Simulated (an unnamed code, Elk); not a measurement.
An unnamed-code input for a self-consistent single point of Sr2CdAu3 (Cm, 6 atoms in the cell) (DFT, PBEsol, plane waves, PAW files made with PBE):

Unnamed-code input:
```yaml
# Sr2CdAu3
crystal:
  lattice:
    - [5.606941, -2.437177, 0.000000]
    - [5.606941, 2.437177, 0.000000]
    - [-5.120010, 0.000000, 5.720549]
  atoms:
    - { symbol: Sr, position: [0.544450, 0.544450, 0.800420] }
    - { symbol: Sr, position: [0.454260, 0.454260, 0.204990] }
    - { symbol: Cd, position: [0.165900, 0.165900, 0.601560] }
    - { symbol: Au, position: [0.841830, 0.841830, 0.390840] }
    - { symbol: Au, position: [0.832580, 0.832580, 0.792220] }
    - { symbol: Au, position: [0.160990, 0.160990, 0.209960] }
kpoints:
  mp_grid:
    grid: [4, 4, 3]
hamiltonian:
  xc: pbesol
  pseudopotentials:
    paw: { folder: ./paw }
    kind: paw
scf:
  occupations:
    method: gaussian
    width: 0.05
output:
  forces: true
  eigenvalues: true
  stress: true
```

Problem. Write the same calculation as an input for Elk.

Solution. This is the input that was run; spellings and numerical settings could be chosen otherwise. It covers the self-consistent ground state only, not the forces and stress that the unnamed-code input also asks for.

```
tasks
  0

xctype
  22

rmtscf
  0.9

stype
  0

swidth
  0.00183747

maxscl
  100

scale
  11.55326365

avec
    0.9171073397   -0.3986403486    0.0000000000
    0.9171073397    0.3986403486    0.0000000000
   -0.8374617729    0.0000000000    0.9356897950

atoms
  3
  'Sr.in'
  2
  0.5444500000  0.5444500000  0.8004200000    0.0 0.0 0.0
  0.4542600000  0.4542600000  0.2049900000    0.0 0.0 0.0
  'Cd.in'
  1
  0.1659000000  0.1659000000  0.6015600000    0.0 0.0 0.0
  'Au.in'
  3
  0.8418300000  0.8418300000  0.3908400000    0.0 0.0 0.0
  0.8325800000  0.8325800000  0.7922200000    0.0 0.0 0.0
  0.1609900000  0.1609900000  0.2099600000    0.0 0.0 0.0

ngridk
  4 4 3
```

Basis settings and potentials, where a program has them, do not carry over. This input uses DFT, PBEsol, all-electron FP-LAPW, Elk's shipped species files, default APW+lo basis.

The starting cell comes from a database of computed structures (which also holds hypothetical and non-ambient phases and stackings), without a prior relaxation at this level. Its lattice was rescaled by a random factor within 2.5 % of one.
